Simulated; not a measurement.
System: TeO2 (P2₁2₁2₁, No. 19). Method: r²SCAN+rVV10 (plane waves, PAW).

Numerical settings: plane-wave cutoff 560 eV, 8×8×4 k mesh (along the axes of the cell as run), Fermi–Dirac smearing 0.01 eV, scalar-relativistic PAW data made under PBE.

Cell (relaxed at this level):

```
CELL_PARAMETERS angstrom
      4.34898     0.00000     0.00000
      0.00000     4.82236     0.00000
      0.00000     0.00000     8.66042
ATOMIC_POSITIONS crystal
  Te 0.12890 0.97518 0.10142
  Te 0.62890 0.52482 0.89858
  Te 0.87110 0.47518 0.39858
  Te 0.37110 0.02482 0.60142
  O  0.18052 0.76287 0.27868
  O  0.68052 0.73713 0.72132
  O  0.81948 0.26287 0.22132
  O  0.31948 0.23713 0.77868
  O  0.72662 0.85799 0.03965
  O  0.22662 0.64201 0.96035
  O  0.27338 0.35799 0.46035
  O  0.77338 0.14201 0.53965
```

Task: Predict the bulk modulus B0, band gap, smallest direct gap on the k points sampled and direct gap at Γ.

Result: 
bulk modulus B0: 34.5 GPa
band gap: 3.51 eV
smallest direct gap on the k points sampled: 3.60 eV
direct gap at Γ: 4.37 eV

Note: the bulk modulus comes from volumes at which shape and atoms were relaxed.

Spin–orbit coupling is not included.

The result took roughly 2.9 core-hours.

The program is a first-principles code.
